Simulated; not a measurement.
By PBEsol, the system below comes out a metal.

Here is the system:

```
CELL_PARAMETERS angstrom
      2.67786     0.00000     0.00000
      0.00000     2.67786     0.00000
      0.00000     0.00000     3.72522
ATOMIC_POSITIONS crystal
  Co 0.00000 0.00000 0.00000
  Pt 0.50000 0.50000 0.50000
```

Space group of this cell: P4/mmm. The cell is taken as given; by PBEsol its mean pressure is -7.1 GPa.

Signs of the converged moments (0: under 0.4 μB), in the order of the atoms: + +.

The current runs along the normal of the first two printed vectors, the (001) plane. All runs by the program, plane waves and PAW, without spin-orbit coupling; the base is PBEsol.

| run | mean pressure (GPa) | G/A, both spins (10¹⁵ S/m²) |
|---|---|---|
| base | -7.1 | 1.15 |
| all lengths scaled by 0.98 | 8.2 | … |
| all lengths scaled by 1.02 | -18.0 | 1.07 |
| lengths across the current scaled by 0.98, ions clamped | 3.0 | … |
| lengths across the current scaled by 1.02, ions clamped | -14.9 | 1.10 |
| lengths along the current scaled by 0.97, ions clamped | -0.3 | … |
| lengths along the current scaled by 1.03, ions clamped | -12.6 | 1.11 |

**Question.** Some entries are withheld; supply them.

**Answer.** 
- all lengths scaled by 0.98, G/A, both spins (10¹⁵ S/m²): 1.20
- lengths across the current scaled by 0.98, ions clamped, G/A, both spins (10¹⁵ S/m²): 1.17
- lengths along the current scaled by 0.97, ions clamped, G/A, both spins (10¹⁵ S/m²): 1.19
